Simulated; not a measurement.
# Stackings of TiS2 on TiSe2

Shifts are of the upper layer in fractions of its own cell; each row is held in its registry by symmetry or ends near it. The vacuum step is the top level less the bottom one. Sheets (TiSe2 octahedral (1T); TiS2 octahedral (1T); layers strained to one cell).

The numbers are results of PBE+D3(BJ) (plane waves to 420 eV, PAW), not measurements. Scalar-relativistic, without spin–orbit coupling; the runs are not spin-polarised. A dipole correction is on.

```json
[
 {"registry and contact": "antiparallel, no shift; facing S atop Se", "space group": "P3m1", "spacing (Å)": "3.32", "energy over the lowest (meV/Å²)": "10.2", "vacuum step (eV)": "+0.45"},
 {"registry and contact": "antiparallel, shifted by (1/3,2/3); facing atoms over hollows or bridges", "space group": "P3m1", "spacing (Å)": "2.89", "energy over the lowest (meV/Å²)": "3.3", "vacuum step (eV)": "+0.34"},
 {"registry and contact": "antiparallel, shifted by (2/3,1/3); facing atoms over hollows or bridges", "space group": "P3m1", "spacing (Å)": "2.89", "energy over the lowest (meV/Å²)": "3.0", "vacuum step (eV)": "+0.42"},
 {"registry and contact": "parallel, no shift; facing atoms over hollows or bridges", "space group": "P3m1", "spacing (Å)": "2.77", "energy over the lowest (meV/Å²)": "0.0", "vacuum step (eV)": "+0.37"},
 {"registry and contact": "parallel, shifted by (1/3,2/3); facing atoms over hollows or bridges", "space group": "P3m1", "spacing (Å)": "2.99", "energy over the lowest (meV/Å²)": "…", "vacuum step (eV)": "+0.42"},
 {"registry and contact": "parallel, shifted by (2/3,1/3); facing S atop Se", "space group": "P3m1", "spacing (Å)": "3.32", "energy over the lowest (meV/Å²)": "10.4", "vacuum step (eV)": "+0.43"}
]
```

Some entries are withheld; supply them.


- parallel, shifted by (1/3,2/3); facing atoms over hollows or bridges, energy over the lowest (meV/Å²): 4.9
